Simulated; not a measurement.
# A computed series for TlBiS2: response to strain

Base system: TlBiS$_{2}$ (space group R-3m, No. 166; a = 4.085 Å, c = 21.696 Å (hexagonal axes)). Axes: x lies along a and z along c of the hexagonal cell.

Strains are applied to the cell and any free atomic positions relax.

Calculations: plane-wave PAW DFT at the PBEsol level (unnamed code 420 eV), no spin-orbit coupling.

Notes on the quantities. energy relative to the base: free energy F.

| uniaxial strain ε_zz (%) | energy relative to the base (meV/atom) |
|---|---|
| 0 | 0.0 |
| 0.6 | ? |
| 1.2 | 0.7 |
| 1.8 | 1.6 |
| 2.4 | 2.8 |
| 3 | 4.4 |

Fit ΔE = Aε² + Bε³ (ε in %) to the rows shown and predict the withheld row.

Least squares on the printed values gives A = 0.490 and B = -0.00041 meV/atom (largest residual 0.0 meV/atom); this predicts 0.2 meV/atom, and the run gives 0.2 meV/atom, in agreement.

Whether these cells are dynamically stable was not tested.
